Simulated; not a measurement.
The reference is BaZrO$_{3}$ in the cubic perovskite structure (space group Pm-3m, No. 221; a = 4.205 Å). Axes: x, y, z lie along the cube axes.

All numbers come from r2SCAN (PAW; 500 eV plane waves; no spin-orbit coupling).

A first run, uniaxial strain ε_zz = −2.08 %, gives secant values C11 ≈ 360 GPa and C12 ≈ 90 GPa from its stress. A second run applies isotropic strain −0.80 %.

Task: What does linear elasticity predict for the bulk modulus −ΔP/(ΔV/V₀) in the second run, and what does the run give?

Result: Linear elasticity: (C11 + 2 C12)/3 = 180 GPa. The run gives 170 GPa. Both values are rounded to two figures, and much of the gap between them is rounding; the rest comes from nonlinear terms at these strains and numerical noise.

No phonon test of stability was made.
